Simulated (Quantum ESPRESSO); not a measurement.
## Short convergence ladders for NbH (I4mm, 2 atoms in the cell)

```yaml
crystal:
  lattice:
    - [1.59893, -1.59893, 1.97438]
    - [1.59893, 1.59893, 1.97438]
    - [-1.59893, -1.59893, 1.97438]
  atoms:
    - { symbol: Nb, position: [0.00000, 0.01266, 0.01266] }
    - { symbol: H, position: [0.00000, 0.50000, 0.50000] }
```

Base method: PBEsol, PSlibrary PAW (PBE) pseudopotentials (plane waves; Quantum ESPRESSO).

Base settings: ecutwfc = 55 Ry; ecutrho = 330 Ry; occupations = smearing; smearing = fermi-dirac; degauss = 0.0073499 Ry; input_dft = pbesol; potentials = {Nb: Nb.pbe-spn-kjpaw_psl.1.0.0.UPF, H: H.pbe-kjpaw_psl.1.0.0.UPF}; K_POINTS = automatic 10 10 10 0 0 0; conv_thr = 1e-10 Ry; mixing_beta = 0.4.

The count of work is k-points × plane waves × bands × iterations; it is no time. Core times come from one kind of shared machine, to one figure; runs under 30 s give none.

**The k-point mesh**

The second cell is the first with its lattice scaled by 0.98.

Only quantities that move along the ladder and can be compared are tabulated.

| K_POINTS | free energy less the last step's (meV/atom) | energy of the compressed cell less the first (meV/atom) | pressure (GPa) | largest difference of a force vector from the last step's (eV/Å) | count of work / last |
|---|---|---|---|---|---|
| automatic 2 2 2 0 0 0 | -451.85 | -58.99 | -21.36 | 0.030 | 0.0042 |
| automatic 4 4 4 0 0 0 | 15.79 | 12.01 | -4.05 | 0.017 | 0.014 |
| automatic 6 6 6 0 0 0 | -3.27 | 6.74 | -5.27 | 0.003 | 0.025 |
| automatic 8 8 8 0 0 0 | 1.87 | 5.62 | -5.42 | 0.006 | 0.056 |
| automatic 10 10 10 0 0 0 | -1.53 | 5.22 | -5.63 | 0.001 | 0.086 |
| automatic 11 11 11 0 0 0 | 1.42 | 5.74 | -5.44 | 0.001 | 0.11 |
| automatic 25 25 25 0 0 0 | 0.00 | 5.91 | -5.42 | 0.000 | 1.0 |

Coarsest K_POINTS that holds the forces within 0.005 eV/Å of the last step, with all finer ones: automatic 10 10 10 0 0 0, at 0.086 of the last step's count of work; the step before is off by 0.006 eV/Å.

Coarsest K_POINTS that holds the energy of the compressed cell less the first within 1 meV/atom of the last step, with all finer ones: automatic 6 6 6 0 0 0, at 0.025 of the last step's count of work; the step before is off by 6.1 meV/atom.

Coarsest K_POINTS that holds the pressure within 0.2 GPa of the last step, with all finer ones: automatic 11 11 11 0 0 0, at 0.11 of the last step's count of work; the step before is off by 0.22 GPa.

**The k-point mesh at a smearing width of 0.05 eV**

In this ladder: degauss = 0.0036749 Ry.

The second cell is the first with its lattice scaled by 0.98.

Only quantities that move along the ladder and can be compared are tabulated.

```csv
K_POINTS,free energy less the last step's (meV/atom),energy of the compressed cell less the first (meV/atom),pressure (GPa),count of work / last,core time / last (rough)
automatic 5 5 5 0 0 0,-2.75,6.09,-5.42,0.014,–
automatic 7 7 7 0 0 0,0.05,3.85,-5.95,0.030,–
automatic 11 11 11 0 0 0,1.97,5.50,-5.52,0.076,–
automatic 16 16 16 0 0 0,-0.62,5.93,-5.47,0.27,0.2
automatic 23 23 23 0 0 0,0.06,5.78,-5.44,0.57,0.3
automatic 28 28 28 0 0 0,0.00,5.77,-5.46,1.0,1
```

Coarsest K_POINTS that holds the pressure within 0.2 GPa of the last step, with all finer ones: automatic 11 11 11 0 0 0, at 0.076 of the last step's count of work; the step before is off by 0.48 GPa.

Coarsest K_POINTS that holds the energy of the compressed cell less the first within 0.5 meV/atom of the last step, with all finer ones: automatic 11 11 11 0 0 0, at 0.076 of the last step's count of work; the step before is off by 1.9 meV/atom.

Coarsest K_POINTS that holds the free energy within 1 meV/atom of the last step, with all finer ones: automatic 16 16 16 0 0 0, at 0.27 of the last step's count of work and about 0.2 of the last step's time; the step before is off by 2.0 meV/atom.

The energy difference between the two cells stays within 1 meV/atom of the last step's from automatic 11 11 11 0 0 0 on, the total only from automatic 16 16 16 0 0 0 on: much of the error is common to both cells and cancels.

**The width of Gaussian smearing**

In this ladder: smearing = gaussian; K_POINTS = automatic 16 16 16 0 0 0.

Narrow widths need finer meshes than wide ones, so the last steps can hold mesh noise.

Only quantities that move along the ladder and can be compared are tabulated; pressure and forces are left out, as mesh noise rules them at narrow widths.

| degauss | free energy less the last step's (meV/atom) | energy extrapolated to zero width less the last step's (meV/atom) |
|---|---|---|
| 0.073499 Ry | -129.27 | 7.46 |
| 0.036749 Ry | -30.02 | -0.34 |
| 0.02205 Ry | -10.27 | -0.62 |
| 0.0073499 Ry | 0.00 | 0.00 |

Widest degauss that holds the free energy within 5 meV/atom: not settled: the last two steps still differ by 10 meV/atom, over half the tolerance, so the ladder does not show it.

Widest degauss that holds the energy extrapolated to zero width within 2 meV/atom of the last step, with all finer ones: 0.036749 Ry; the step before is off by 7.5 meV/atom.

The extrapolation to zero width removes most of the smearing's effect on the energy.

On the base run: the starting cell comes from a database of computed structures (which also holds hypothetical and non-ambient phases and stackings), without a prior relaxation at this level. Its lattice was rescaled by up to half a per cent. One atom was moved a little off its site on purpose. Spin polarisation is off. In the base run, with a pressure of about -6 GPa the cell is away from its equilibrium volume at this level.

Left out of this page: 2 runs of the series outside the window shown, repeating another row's setting, or not comparable.
